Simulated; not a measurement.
# C, response to strain and stress

The parent structure is C in the graphite type structure (space group P6_3/mmc, No. 194).

```yaml
crystal:
  lattice:
    - [2.46500, 0.00000, 0.00000]
    - [-1.23250, 2.13475, 0.00000]
    - [0.00000, 0.00000, 6.73046]
  atoms:
    - { symbol: C, position: [0.00000, 0.00000, 0.25000] }
    - { symbol: C, position: [0.00000, 0.00000, 0.75000] }
    - { symbol: C, position: [0.33333, 0.66667, 0.25000] }
    - { symbol: C, position: [0.66667, 0.33333, 0.75000] }
```

Cartesian axes are those of the cell as printed. Pressure is the mean of the three normal stresses, compression positive. It is not a hydrostatic pressure here: at isotropic strain −5.16 % the stress is 90 GPa in the layers' plane but only 2.4 GPa across them, so these rows do not give graphite's compressibility under hydrostatic pressure.

Atoms relax in every strained cell; under biaxial strain the out-of-plane vector relaxes, under stress the whole cell.

All numbers come from PBE-D3(BJ), without spin-orbit coupling.

| variant | pressure | volume per atom |
|---|---|---|
| base | 0.0 GPa | 8.85 Å³ |
| biaxial strain +0.38 %, plane normal [001] | -3.2 GPa | 8.93 Å³ |
| biaxial strain +1.24 %, plane normal [001] | … | … |
| biaxial strain +2.26 %, plane normal [001] | -17.4 GPa | 9.31 Å³ |
| isotropic strain −5.16 % | 61.0 GPa | 7.55 Å³ |
| isotropic strain −2.67 % | 28.0 GPa | 8.16 Å³ |
| isotropic strain −1.35 % | 13.0 GPa | 8.50 Å³ |
| isotropic strain +1.62 % | -12.8 GPa | 9.29 Å³ |
| isotropic strain +1.91 % | -14.8 GPa | 9.37 Å³ |
| uniaxial strain ε_zz = +0.28 % | 0.0 GPa | 8.88 Å³ |

Q: Fill in the withheld entries from the trend.

A: 
- biaxial strain +1.24 %, plane normal [001], pressure: -10.1 GPa
- biaxial strain +1.24 %, plane normal [001], volume per atom: 9.10 Å³

Graphite is a semimetal, and all rows use a 15×15×5 k-mesh; no denser mesh is compared here. Relaxations keep the symmetry of their start, so a distortion to a lower symmetry or another phase is not found. So far from ambient conditions the real material may have changed phase.
